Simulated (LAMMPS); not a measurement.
MD from the crystal across the composition of CeO2 (fluorite) with a share x of Ce sites La and one O vacancy for every two La, which keeps the cell neutral; all at 1200 K and zero pressure. Volumes and enthalpies are per atom present, so vacant sites don't count, and the potential energy is counted from separate ions, not neutral atoms.

Model: classical MD, Buckingham potential of Lewis and Catlow, J. Phys. C 18, 1149 (1985), first set, used with rigid ions (no shells), PPPM sums, short-range terms cut at 10 Å, modified for these runs by an r^-4 repulsive force inside the short-range force's maximum, run in LAMMPS.

```csv
x,volume,state,enthalpy,T (K)
0.08,14.326 ± 0.003 Å³/atom,"crystal in place, with slow hops of O within 100 ps",-33.3001 ± 0.0003 eV/atom,1200
0.16,14.6572 ± 0.0006 Å³/atom,"crystal in place, with slow hops of O within 100 ps",-32.7056 ± 0.0004 eV/atom,1200
0.3,15.268 ± 0.004 Å³/atom,"crystal in place, with slow hops of O within 100 ps",-31.5959 ± 0.0006 eV/atom,1200
```

Caution: the potential ionic pair potential lewis1985a is fitted to static crystal properties with a polarisable anion, which is rigid here.

Caution: the random arrangement on this lattice is imposed, and need not be a phase that exists in equilibrium.

States go by the mean squared displacement: a species diffuses where it passes 1.5 Å², still rises and gives D over 1e-6 cm²/s; a crystal has left its structure where atoms lie 0.35 Å off their sites on average or a cubic box changes its shape by 3 %, or the axial ratios of another lie 8 % off the starting cell's, which the potential's own relaxation can also do.

Uncertainties are statistical and leave out the potential's own error.
